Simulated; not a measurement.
## MoTe2, response to strain

The reference is MoTe2 (space group P6_3/mmc, No. 194; layered, stacked along the Cartesian z axis).

```
MoTe2
1.0
    3.43402     0.00000     0.00000
   -1.71701     2.97395     0.00000
    0.00000     0.00000    13.32941
Te Mo
4 2
Cartesian
  1.71701   0.99132   5.14791
  0.00000   1.98263  11.81262
  0.00000   1.98263   8.18149
  1.71701   0.99132   1.51679
  1.71701   0.99132   9.99706
  0.00000   1.98263   3.33235
```

Strains are applied to the cell and any free atomic positions relax.

The values are results of PBEsol-D3(BJ)/PAW, no spin-orbit coupling, not measurements.

Notes on the quantities. energy relative to the base: free energy F.

```tsv
case	gap character	energy relative to the base	smallest direct gap	band gap	volume per atom
base	indirect, K–Γ (81 % along) → K–Γ (44 % along)	0 meV/atom	0.79 eV	0.33 eV	22.69 Å³
isotropic strain +0.60 %	indirect, K–Γ (81 % along) → K–Γ (44 % along)	+1.4 meV/atom	0.87 eV	0.40 eV	23.10 Å³
isotropic strain +1.20 %	indirect, K–Γ (81 % along) → K–Γ (44 % along)	+5.6 meV/atom	0.96 eV	0.46 eV	23.51 Å³
isotropic strain +1.80 %	indirect, K–Γ (81 % along) → K–Γ (44 % along)	+12 meV/atom	1.04 eV	0.52 eV	23.94 Å³
isotropic strain +2.40 %	indirect, Γ → K–Γ (44 % along)	+21 meV/atom	1.01 eV	0.56 eV	24.36 Å³
isotropic strain +3.00 %	indirect, Γ → K–Γ (40 % along)	+32 meV/atom	0.98 eV	0.58 eV	24.79 Å³
```

Spin-orbit coupling, missing from the scalar runs, can matter with Te. No phonon test of stability was made.
